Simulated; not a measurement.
Consider MgF2 in the rutile structure (space group P4_2/mnm, No. 136).

```
MgF2
1.0
    4.62196     0.00000     0.00000
    0.00000     4.62196     0.00000
    0.00000     0.00000     3.04619
Mg F
2 4
Direct
  0.00000   0.00000   0.00000
  0.50000   0.50000   0.50000
  0.30295   0.30295   0.00000
  0.80295   0.19705   0.50000
  0.19705   0.80295   0.50000
  0.69705   0.69705   0.00000
```

Cartesian axes are those of the cell as printed.

Method: Kohn–Sham DFT with the r2SCAN functional, run with PAW and 500 eV plane waves, no SOC.

Strains are applied to the cell and any free atomic positions relax; under stress the whole cell relaxes.

One change was made to it. Results:

The valence-band top at Γ (three highest levels, from the VBM) is still 0.00, -0.32, -0.32 eV; the band gap goes up by 0.015 eV to 8.09 eV; the gap character is still direct at Γ.

Problem. Which of these changes matches the shifts?
A. isotropic strain −3.51 %
B. uniaxial strain ε_zz = +2.60 %
C. uniaxial stress, 5 GPa compression along x
D. uniaxial stress, 0.5 GPa compression along z

Solution. D, uniaxial stress, 0.5 GPa compression along z. For comparison, the band gap in the other runs: isotropic strain −3.51 % gives 8.87 eV; uniaxial stress, 5 GPa compression along x gives 8.21 eV; uniaxial strain ε_zz = +2.60 % gives 7.85 eV.

Beyond what the load breaks, stability against distortions was not tested. k-point labels follow each cell's own Brillouin zone.
